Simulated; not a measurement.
Starting geometry of a relaxation of a model of amorphous IGZO (In₁₀Ga₁₀Zn₁₀O₄₀), as a machine-learned potential (CHGNet) and a short ab initio anneal left it, thermal displacements included (the thermostat lags, so the frame can be far hotter than the set 300 K). It is a model cell: composition and starting density were chosen by hand, and all elements were melted together.

```
GaInZnO4
1.0
    9.83530     0.00000     0.00000
    0.00000     9.83530     0.00000
    0.00000     0.00000     9.83530
In Ga Zn O
10 10 10 40
Direct
  0.01213   0.04811   0.99277
  0.21712   0.94958   0.70228
  0.97610   0.34935   0.81307
  0.83877   0.06149   0.69671
  0.32585   0.90995   0.01644
  0.39424   0.54808   0.90033
  0.07952   0.67326   0.87814
  0.55659   0.71663   0.16158
  0.21938   0.59409   0.59686
  0.16377   0.29206   0.46915
  0.32891   0.81867   0.42781
  0.33807   0.43058   0.20179
  0.51192   0.50399   0.50711
  0.60697   0.00463   0.89970
  0.57149   0.00919   0.27731
  0.91863   0.76028   0.54715
  0.79879   0.56597   0.02280
  0.94234   0.05861   0.36749
  0.60483   0.30292   0.74948
  0.27493   0.10776   0.26480
  0.74570   0.23529   0.05138
  0.06784   0.59934   0.28463
  0.35699   0.21208   0.90207
  0.47853   0.10149   0.58728
  0.99793   0.32937   0.20263
  0.60628   0.34659   0.25420
  0.63780   0.86227   0.53333
  0.86717   0.38225   0.49845
  0.84750   0.80690   0.25381
  0.70318   0.60229   0.75268
  0.77982   0.41878   0.14500
  0.81095   0.04265   0.91603
  0.06103   0.11879   0.77181
  0.96885   0.24629   0.03180
  0.65704   0.17851   0.21874
  0.13764   0.47429   0.81739
  0.79357   0.27990   0.68257
  0.42785   0.24124   0.71020
  0.36126   0.38844   0.02117
  0.63417   0.95990   0.70223
  0.04003   0.43156   0.57960
  0.32910   0.97785   0.53420
  0.46009   0.70586   0.52180
  0.92953   0.24404   0.35832
  0.33426   0.44981   0.51428
  0.39099   0.01923   0.85248
  0.64120   0.64722   0.96054
  0.32123   0.71317   0.78272
  0.12567   0.87974   0.92350
  0.15197   0.44253   0.25097
  0.95464   0.95893   0.21751
  0.76775   0.74022   0.63463
  0.08496   0.77631   0.65678
  0.49234   0.52776   0.26196
  0.18718   0.71561   0.38735
  0.39022   0.92011   0.28016
  0.60431   0.06221   0.45858
  0.13810   0.09766   0.40706
  0.87192   0.53479   0.85745
  0.33450   0.27595   0.30001
  0.93220   0.66892   0.10227
  0.54488   0.92862   0.07195
  0.66705   0.42729   0.47106
  0.66233   0.83576   0.29553
  0.22172   0.08741   0.08882
  0.87893   0.95945   0.51520
  0.59700   0.20148   0.91263
  0.54260   0.48620   0.73368
  0.36573   0.68853   0.04215
  0.91631   0.65619   0.39671
```

These are PBE, scalar-relativistic without spin-orbit coupling (plane waves to 420 eV, PAW) values and carry that method's errors. Sampling: the zone centre alone; Fermi-Dirac width 0.02 eV; no spin polarisation. The cell may change its shape at fixed volume.

Cut-offs for bonds: In-In 3.12 Å, In-Ga 2.90 Å, In-Zn 2.90 Å, In-O 2.70 Å, Ga-Ga 2.68 Å, Ga-Zn 2.68 Å, Ga-O 2.18 Å, Zn-Zn 2.68 Å, Zn-O 2.60 Å, O-O 1.58 Å. Two cations that share two anions don't count as bonded, nor two that share one unless they lie closer than In-In 3.04 Å, In-Ga 2.82 Å, In-Zn 2.82 Å, Ga-Ga 2.61 Å, Ga-Zn 2.61 Å, Zn-Zn 2.61 Å.

What does the relaxation do?

The energy falls by 143 meV/atom in 22 steps, and the largest force component goes from 3.08 to 0.009 eV/Å. The run converged. Stress components of up to 0.9 GPa stay. Mean coordination at one set of cut-offs (metal atoms count anions alone where O, N, F or Cl are present): In 5.70 to 5.40, Ga 4.00 to 4.00, Zn 4.40 to 4.10, O 3.52 to 3.38.

Which 6 atoms move most, and how (Å, apart from the cell's own change and a common shift)?


| atom | dx | dy | dz |
|---|---|---|---|
| Zn26 | 0.75 | -0.44 | 0.68 |
| Ga13 | -0.18 | 0.22 | -0.66 |
| O68 | 0.26 | 0.20 | 0.55 |
| O47 | 0.48 | 0.24 | 0.34 |
| Zn30 | 0.16 | 0.35 | 0.47 |
| O46 | -0.50 | 0.13 | -0.22 |
